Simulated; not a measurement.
A (0001) superlattice of 6 layers of ZnS and 6 of MgS (both in the wurtzite type), in-plane lattice that of ZnS; the cell holds Zn6S12Mg6 (ZnS and MgS held in this type, which need not be the stable form). The layers are 18.9 Å (ZnS) and 20.4 Å (MgS) thick, and the averaged potential energy of an electron has a slope of +1.7 MV/cm × e in ZnS.

The numbers are results of PBE (plane waves to 420 eV, PAW), not measurements. Scalar-relativistic, without spin–orbit coupling. Its k-point mesh 9×9×1, Fermi–Dirac width 0.01 eV.

### Question
What slope does periodicity ask of MgS, and what drop builds up across ZnS?

### Answer
The potential must return over a period, so the slope in MgS is −(+1.7) × 18.9 / 20.4 = -1.6 MV/cm × e if the steps at the two interfaces cancel; the supercell shows -1.8. The drop across ZnS is 0.32 eV.
